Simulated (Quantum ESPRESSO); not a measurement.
Output of a Quantum ESPRESSO run (abridged):

```
     G-vector sticks info
     --------------------
     sticks:   dense  smooth     PW     G-vecs:    dense   smooth      PW
     Sum        2677    2677    721               412709   412709   57505

     bravais-lattice index     =            4
     lattice parameter (alat)  =      10.6628  a.u.
     unit-cell volume          =    3897.3733 (a.u.)^3
     number of atoms/cell      =           16
     number of atomic types    =            2
     number of electrons       =       156.00
     number of Kohn-Sham states=           94
     kinetic-energy cutoff     =      85.0000  Ry
     charge density cutoff     =     340.0000  Ry
     scf convergence threshold =      1.0E-10
     mixing beta               =       0.5000
     number of iterations used =            8  local-TF  mixing
     Exchange-correlation= PBE
                           (   1   4   3   4   0   0   0)

     crystal axes: (cart. coord. in units of alat)
               a(1) = (   1.000000   0.000000   0.000000 )
               a(2) = (  -0.500000   0.866025   0.000000 )
               a(3) = (   0.000000   0.000000   3.712155 )

     reciprocal axes: (cart. coord. in units 2 pi/alat)
               b(1) = (  1.000000  0.577350 -0.000000 )
               b(2) = (  0.000000  1.154701  0.000000 )
               b(3) = (  0.000000 -0.000000  0.269385 )

     ./Ti.upf
     Pseudo is Norm-conserving + core correction, Zval = 12.0
     Using radial grid of 1586 points,  6 beta functions with:

     ./Al.upf
     Pseudo is Norm-conserving + core correction, Zval =  3.0
     Using radial grid of 1876 points,  6 beta functions with:

     atomic species   valence    mass     pseudopotential
     Ti               12.00    47.86700     Ti( 1.00)
     Al                3.00    26.98150     Al( 1.00)

     12 Sym. Ops., with inversion, found

   Cartesian axes

     site n.     atom                  positions (alat units)
   [... lines left out ...]
        10        Ti     tau(  10) = (   0.7448493   0.1473114   2.0612448  )
        11        Ti     tau(  11) = (   0.2551507   0.1473114   2.0612448  )
        12        Ti     tau(  12) = (   0.2448492   0.7187140   2.4715754  )
        13        Al     tau(  13) = (   0.0000000   0.5773503   1.2405801  )
        14        Al     tau(  14) = (   0.5000000   0.2886751   1.6509106  )
        15        Al     tau(  15) = (   0.0000000   0.5773503   2.0612448  )
        16        Al     tau(  16) = (   0.5000000   0.2886751   2.4715754  )

     number of k points=     4  Fermi-Dirac smearing, width (Ry)=  0.0100
                       cart. coord. in units 2pi/alat
        k(    1) = (   0.0000000   0.0000000   0.0000000), wk =   0.1250000
        k(    2) = (   0.0000000   0.2886751   0.0000000), wk =   0.7500000
        k(    3) = (   0.0000000  -0.5773503   0.0000000), wk =   0.3750000
        k(    4) = (   0.2500000   0.4330127   0.0000000), wk =   0.7500000

     Dense  grid:   412709 G-vectors     FFT dimensions: (  64,  64, 240)

     Initial potential from superposition of free atoms

     starting charge     155.9712, renormalised to     156.0000

     negative rho (up, down):  4.603E-05 0.000E+00
     Self-consistent Calculation

     iteration #  1     ecut=    85.00 Ry     beta= 0.50
     Davidson diagonalization with overlap
     ethr =  1.00E-02,  avg # of iterations =  2.5

     total energy              =   -1442.68862309 Ry
     estimated scf accuracy    <      12.10570666 Ry

     iteration #  2     ecut=    85.00 Ry     beta= 0.50
     Davidson diagonalization with overlap
     ethr =  7.76E-03,  avg # of iterations =  1.0

     total energy              =   -1442.94930200 Ry
     estimated scf accuracy    <       1.42699762 Ry

     iteration #  3     ecut=    85.00 Ry     beta= 0.50
     Davidson diagonalization with overlap
     ethr =  9.15E-04,  avg # of iterations =  2.5

     negative rho (up, down):  4.913E-06 0.000E+00

     total energy              =   -1442.74649921 Ry
     estimated scf accuracy    <       1.39728112 Ry

   [... 18 blocks of this kind left out ...]

     iteration # 22     ecut=    85.00 Ry     beta= 0.50
     Davidson diagonalization with overlap
     ethr =  6.85E-13,  avg # of iterations = 10.5

     total energy              =   -1442.92645146 Ry
     estimated scf accuracy    <          2.9E-09 Ry

     iteration # 23     ecut=    85.00 Ry     beta= 0.50
     Davidson diagonalization with overlap
     ethr =  6.85E-13,  avg # of iterations =  3.5
     End of self-consistent calculation

          k = 0.0000 0.0000 0.0000 ( 51585 PWs)   bands (ev):

   -53.3180 -53.3175 -53.2270 -53.2270 -53.2269 -53.2269 -53.0881 -53.0359
   -52.9869 -52.9869 -52.9617 -52.9617 -29.8428 -29.8418 -29.7546 -29.7432
   -29.7112 -29.7112 -29.6997 -29.6997 -29.6864 -29.6650 -29.6650 -29.6390
   -29.6390 -29.5601 -29.4855 -29.4855 -29.4444 -29.4444 -29.4048 -29.3933
   -29.3900 -29.2683 -29.2683 -29.2180 -29.2180 -29.2122 -29.2122 -29.2055
   -29.1926 -29.1906 -29.1906 -29.1044 -29.0062 -29.0062 -29.0061 -29.0061
    -4.0444  -3.1505  -2.1204  -1.6401   0.3260   0.4904   0.9707   1.0476
     1.3635   1.4016   1.4016   1.4152   1.4152   1.7538   1.7538   1.8681
     1.8681   2.2635   2.2635   2.2669   2.5650   2.5650   2.5785   2.5785
     2.8971   2.9082   3.0555   3.0873   3.1818   3.5326   3.5326   3.5650
     3.5650   3.9046   3.9046   4.1531   4.1531   4.1873   4.1939   4.1939
     4.2670   4.4580   4.9498   4.9619   5.0605   5.3023

          k = 0.0000 0.2887 0.0000 ( 51599 PWs)   bands (ev):

   -53.3070 -53.3066 -53.2382 -53.2380 -53.2270 -53.2270 -53.0751 -53.0301
   -52.9984 -52.9870 -52.9692 -52.9615 -29.7853 -29.7844 -29.7374 -29.7253
   -29.6948 -29.6846 -29.6703 -29.6672 -29.6561 -29.6517 -29.6500 -29.6311
   -29.6194 -29.5206 -29.4742 -29.4589 -29.4461 -29.4401 -29.4222 -29.4024
   -29.3954 -29.3200 -29.2934 -29.2757 -29.2599 -29.2450 -29.2240 -29.2221
   -29.2186 -29.1690 -29.1643 -29.1327 -29.0889 -29.0734 -29.0258 -29.0102
    -3.6434  -2.7847  -1.8497  -1.6331   0.1054   0.1833   0.5407   0.7019
     1.0008   1.2657   1.2992   1.4390   1.6205   1.6882   1.9470   2.0673
     2.1770   2.2324   2.2848   2.4588   2.4982   2.6002   2.7556   2.8609
     2.9220   2.9308   2.9745   3.1275   3.4025   3.4943   3.5253   3.5916
     3.6459   3.7969   3.8244   3.8526   3.9953   4.0891   4.1623   4.2468
     4.2560   4.4004   4.4218   4.6402   4.8850   4.9520

   [... 2 blocks of this kind left out ...]

     the Fermi energy is     3.4468 ev

!    total energy              =   -1442.92645146 Ry
     estimated scf accuracy    <          4.6E-11 Ry
   [... lines left out ...]
     atom    4 type  1   force =    -0.00173528    0.00100187    0.00722984
     atom    5 type  1   force =     0.00173528    0.00100187    0.00722984
     atom    6 type  1   force =     0.00713654    0.00412028   -0.01327476
     atom    7 type  1   force =     0.00000000    0.00824056    0.01327476
     atom    8 type  1   force =     0.00000000    0.00200373   -0.00722984
     atom    9 type  1   force =     0.00173528   -0.00100187   -0.00722984
     atom   10 type  1   force =     0.00713654   -0.00412028    0.01327476
     atom   11 type  1   force =    -0.00713654   -0.00412028    0.01327476
     atom   12 type  1   force =    -0.00173528   -0.00100187   -0.00722984
     atom   13 type  2   force =     0.00000000    0.00000000   -0.01320344
     atom   14 type  2   force =     0.00000000    0.00000000   -0.00838039
     atom   15 type  2   force =     0.00000000    0.00000000    0.00838039
     atom   16 type  2   force =     0.00000000    0.00000000    0.01320344

     Total force =     0.047871     Total SCF correction =     0.000038

          total   stress  (Ry/bohr**3)                   (kbar)     P=       10.14
   0.00009073  -0.00000000   0.00000000           13.35       -0.00        0.00
  -0.00000000   0.00009073   0.00000000           -0.00       13.35        0.00
   0.00000000   0.00000000   0.00002527            0.00        0.00        3.72

   JOB DONE.
```

Q: What input produced this log?

A: Other spellings and defaults could give the same log, and not every line can be read from it. The input that was run (DFT, PBE, plane waves, PseudoDojo standard norm-conserving (PBE) pseudopotentials):

```fortran
&CONTROL
    calculation = 'scf'
    prefix = 'alti3'
    outdir = './tmp/'
    pseudo_dir = './'
    tprnfor = .true.
    tstress = .true.
/
&SYSTEM
    ibrav = 4
    celldm(1) = 10.66281171
    celldm(3) = 3.7121554327
    nat = 16
    ntyp = 2
    ecutwfc = 85
    occupations = 'smearing'
    smearing = 'fermi-dirac'
    degauss = 0.0099958
/
&ELECTRONS
    conv_thr = 1e-10
    mixing_beta = 0.5
    mixing_mode = 'local-TF'
/
ATOMIC_SPECIES
Ti    47.8670  Ti.upf
Al    26.9815  Al.upf
ATOMIC_POSITIONS {alat}
Ti    0.50000000    0.57140269    1.24058007
Ti    0.00000000    0.29462271    1.65091060
Ti   -0.24484925    0.71871405    1.65091060
Ti    0.74484925    0.14731135    1.24058007
Ti    0.25515075    0.14731135    1.24058007
Ti    0.24484925    0.71871405    1.65091060
Ti    0.50000000    0.57140269    2.06124484
Ti    0.00000000    0.29462271    2.47157536
Ti   -0.24484925    0.71871405    2.47157536
Ti    0.74484925    0.14731135    2.06124484
Ti    0.25515075    0.14731135    2.06124484
Ti    0.24484925    0.71871405    2.47157536
Al    0.00000000    0.57735027    1.24058007
Al    0.50000000    0.28867514    1.65091060
Al    0.00000000    0.57735027    2.06124484
Al    0.50000000    0.28867514    2.47157536
K_POINTS {automatic}
4 4 1  0 0 0
```

The starting cell comes from a database of computed structures (which also holds hypothetical and non-ambient phases and stackings), without a prior relaxation at this level. The slab is cut from that crystal, and its faces are unrelaxed. Its lattice was rescaled in the plane by a random factor within 2.5 % of one. Spin polarisation is off.
